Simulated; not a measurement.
Output of an unnamed-code run (abridged):

```
WARN output.stress: scf.convergence.dr2_threshold = 1e-7 eV (the SCF's general default) is looser than the 2e-10 eV advised for a printed stress (1e-10 eV for …
WARN output.stress: scf.exx.energy_threshold = 1e-6 eV is looser than the 2e-8 eV advised for a stress under a hybrid functional (1e-8 eV for each atom of the …
WARN dft: RAYON_NUM_THREADS=1 ignored (pool sized by the plan → 1); use --threads N
Pseudopotentials: kind: paw
Pseudopotential: Ba, paw, valence charge 10
Pseudopotential: O, paw, valence charge 6
davidson cushion auto → on  (no smearing: the cushion is to keep the highest requested band from converging to the state above it …
Crystal: 2 atoms, lattice volume = 43.453 Å³
Basis set: ecut = 420.4159175005146 eV, 869 PW (Γ), exchange–correlation on 54×54×54 points (8 copies of the dense FFT grid, shifted against one another)
Bands: 12, of which v1, the nominal top of the filled ones, is band 8 counted from 1 (7 counted from 0)
Symmetry: 48 space group operations
Space group: Fm-3m (ITA 225), of the structure as read, at distance tolerance 3.5e-5 Å
k-points: 29 of 512
PAW frozen core: Ba, regenerated for the run's functional, and the local potential with it
PAW frozen core: O, regenerated for the run's functional, and the local potential with it
Initial density: superposition of atomic densities (neutral atoms: chi_scale 0, normalization atom), corrected by the library's trained network
Initial wavefunctions: pseudopotential atomic-orbital guess
Eigensolver: davidson
Functional: x = pbe(κ = 0.804, μ = 0.2195149727645171), c = pbe(β = 0.06672455060314922), warm-up for x = pbe(κ = 0.804, μ = 0.2195149727645171) + 0.25 (exact − pbe) at short range (hse, ω = 0.20786987370883472 Å⁻¹), c = pbe(β = [...]
   [... inner SCF lines left out ...]
SCF 1 stopped early in 3 iterations: F = -6519.546453 eV  dr2 = 1.94e-5
Functional: x = pbe(κ = 0.804, μ = 0.2195149727645171) + 0.25 (exact − pbe) at short range (hse, ω = 0.20786987370883472 Å⁻¹), c = pbe(β = 0.06672455060314922); HSE06 as pw.x's `hse` composes it (authors' and Libxc's form: `xc: wpbeh`)
Exchange kernel: α = 0.2500, screened, ω = 0.2079 Å⁻¹, Wigner–Seitz truncation, v(0) = 1046.9306 eV·Å³, q-mesh 8×8×8, nearest image of the exchange supercell L = 31.57 Å, pair-density grid 18×18×18, without the augmentation charges, whose exchange [...]
SCF 2 stopped early in 6 iterations: F = -6524.106047 eV  dr2 = 1.55e-6
hybrid outer 1: dexx = +6.248e-3 eV, tail = 1.32e-5 eV
Exchange kernel: α = 0.2500, screened, ω = 0.2079 Å⁻¹, Wigner–Seitz truncation, v(0) = 1046.9306 eV·Å³, q-mesh 8×8×8, nearest image of the exchange supercell L = 31.57 Å, pair-density grid 18×18×18, without the augmentation charges, whose exchange [...]
SCF 3 converged in 4 iterations: F = -6524.105985 eV  dr2 = 2.62e-10
hybrid outer 2: dexx = +1.533e-7 eV, tail = 2.79e-9 eV, Δε = 1.64e-3 eV (about 3.37e-5 eV left of the loop's levels)
hybrid SCF converged: 2 outer / 10 inner (+3 warm-up), last move |dexx| = 1.53e-7 eV, tail = 2.79e-9 eV
Stability not checked (fock_operator)
Free energy (F): -6524.105985 eV
Frozen-core exchange: fock
Harris-Foulkes:  -6524.105985 eV  (|F-HF|=4.37e-11)
Internal energy: -6524.105985 eV  (E = F + TS)
E sigma→0 (E₀):  -6524.105985 eV
Fermi energy:    7.336741 eV
--- Per-component energies (eV) ---
  E_band       = -43.241414
  E_kinetic    = 345.257299
  E_local      = -572.009074  (includes V_loc(G=0)·N_el)
  E_nonlocal   = 103.373633
  E_hartree    = 204.380846
  E_xc         = -195.946451
  E_vxc        = -185.935824  (∫ρ·V_xc dr)
  E_exx        = -38.208425  (= α·E_x^exact, valence–valence)
  E_paw        = -5397.639079  (= ΣΔE_a)
  E_vpaw       = -66.274416  (= ΣTr[D̂ρ^β])
  E_aug_tail   = 0.002340  (compensation charges beyond the density's cutoff)
  E_ewald      = -973.142186
  E_core_change = -0.174887  (= ΣΔE_core)
  E_smearing   = -0.000000  (= −TS)
  E_closure    = -0.000001  (closes the sum)
  Σ components = -6524.105985   (vs F -6524.105985, Δ=9.09e-13)
--- Forces (eV/Å), atoms counted from 1 ---
  atom   1  Ba    -0.00000000     0.00000000    -0.00000000
  atom   2  O      0.00000000    -0.00000000    -0.00000000
  max |Σ_I F_I| component: 1.05e-29 eV/Å
--- Stress (GPa, compression-positive) ---
       -1.892294       0.000000      -0.000000
        0.000000      -1.892294      -0.000000
        0.000000      -0.000000      -1.892294
  P = ⅓ Tr σ = -1.8923 GPa (-18.923 kbar)
  The stress holds the Pulay correction. Without it, at fixed plane waves, as pw.x and ABINIT print it: P = -2.0923 GPa
--- Band table (eV; the first three rows and the last of 29) ---
  k-point 0: bands = ["-19.9794", "-9.1111", "-3.4470", "-3.4470", "-3.4470", "6.9118", "6.9118", "6.9118", "12.1653", "13.5121", "13.5121", "13.5121"]
  k-point 1: bands = ["-19.9424", "-9.2051", "-3.4914", "-3.4632", "-3.4632", "6.6132", "6.7327", "6.7327", "12.7944", "13.3089", "13.7871", "13.7871"]
  k-point 2: bands = ["-19.8509", "-9.4340", "-3.5936", "-3.5014", "-3.5014", "6.0273", "6.3405", "6.3405", "13.1392", "14.3969", "14.5444", "14.5444"]
  k-point 28: bands = ["-19.6426", "-9.4587", "-4.5178", "-4.5178", "-3.5335", "5.9708", "7.1317", "7.1317", "13.2929", "13.2929", "15.6608", "18.5916"]
```

The structure:

```xyz
2
Lattice="0.0000 2.7904 2.7904 2.7904 0.0000 2.7904 2.7904 2.7904 0.0000" Properties=species:S:1:pos:R:3 pbc="T T T"
Ba     0.0000     0.0000     0.0000
O      2.7904     2.7904     2.7904
```

Question: What input produced this log?

Answer: Other spellings and defaults could give the same log, and not every line can be read from it. The input that was run (DFT, HSE06, plane waves, default PAW files made with PBE):

Unnamed-code input:
```yaml
crystal:
  lattice:
    - [0.000000, 2.790390, 2.790390]
    - [2.790390, 0.000000, 2.790390]
    - [2.790390, 2.790390, 0.000000]
  atoms:
    - { symbol: Ba, position: [0.000000, 0.000000, 0.000000] }
    - { symbol: O, position: [0.500000, 0.500000, 0.500000] }
basis:
  ecutwfc: 30.9 Ry
kpoints:
  mp_grid: { grid: [8, 8, 8] }
hamiltonian:
  xc: hse06
  pseudopotentials: { kind: paw }
scf:
  occupations: { method: fixed }
output:
  forces: true
  eigenvalues: true
  stress: true
```

The starting cell comes from a database of computed structures (which also holds hypothetical and non-ambient phases and stackings), without a prior relaxation at this level. The unnamed code's pressure includes its estimate of the finite-basis (Pulay) stress.

The unnamed code is a program for electronic structure.
